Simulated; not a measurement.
Base system: Ca in the fcc (Cu type) structure (space group Fm-3m, No. 225; a = 5.526 Å). Axes: x, y, z lie along the cube axes.

(Cell as relaxed with PBE.)

Levels (PAW, earlier PAW set): PBE (420 eV, spin-orbit coupling left out); r2SCAN (500 eV, no SOC).

Each level relaxes its own structure.

| base | PBE | r2SCAN |
|---|---|---|
| volume per atom | 42.20 Å³ | 43.17 Å³ |
| lattice parameter a | 5.526 Å | 5.569 Å |
| band gap | zero | zero |

The change: a free-standing slab of 4 layers (4 atoms, 1 a layer) is cut normal to [111], with 15 Å of vacuum and the in-plane cell held at bulk.

```csv
quantity,PBE,r2SCAN
excess energy per area of both faces (slab less bulk energy over the cell's area: twice a surface energy) (uncertain by up to 0.05 J/m²),0.94 J/m²,?
shortest interatomic distance,3.835 Å,?
band gap,zero,?
```

Problem. Given the PBE results, estimate those of r2SCAN.

Solution. 
- excess energy per area of both faces (slab less bulk energy over the cell's area: twice a surface energy) (uncertain by up to 0.05 J/m²), r2SCAN: 1.02 J/m²
- shortest interatomic distance, r2SCAN: 3.876 Å
- band gap, r2SCAN: zero

PBE's excess energy per area of both faces lies 0.08 J/m² below r2SCAN's; PBE's shortest interatomic distance lies 0.041 Å below r2SCAN's (1.1 %); the two agree on the band gap. Neither level is exact; r2SCAN is the comparison here, not a measurement.

Slab and bulk use different k-meshes, which limits the precision of the excess energy. Stability against distortions was not tested.
